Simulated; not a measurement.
## Response to strain in HfS2

Consider HfS2 in the CdI2 type structure (space group P-3m1, No. 164; layered, stacked along the Cartesian z axis).

```
HfS2
1.0
    3.60570     0.00000     0.00000
   -1.80285     3.12262     0.00000
    0.00000     0.00000     5.76762
Hf S
1 2
Direct
  0.00000   0.00000   0.00000
  0.33333   0.66667   0.25252
  0.66667   0.33333   0.74748
```

Cartesian axes are those of the cell as printed.

Strains are applied to the cell and any free atomic positions relax.

Level of theory: PBE-D3(BJ) (plane waves to 420 eV, PAW, no SOC).

Notes on the quantities. energy relative to the base: free energy F.

```csv
uniaxial strain ε_xx (%),energy relative to the base (meV/atom)
-3,9.3
-2.5,6.4
-2,?
-1.5,2.3
-1,1.0
-0.5,0.2
0,0.0
```

Question: Fit ΔE = Aε² + Bε³ (ε in %) to the rows shown and predict the withheld row.

Answer: Least squares on the printed values gives A = 0.991 and B = -0.014 meV/atom (largest residual 0.0 meV/atom); this predicts 4.1 meV/atom, and the run gives 4.1 meV/atom, in agreement.

Whether these cells are dynamically stable was not tested.

The program is an electronic-structure code.
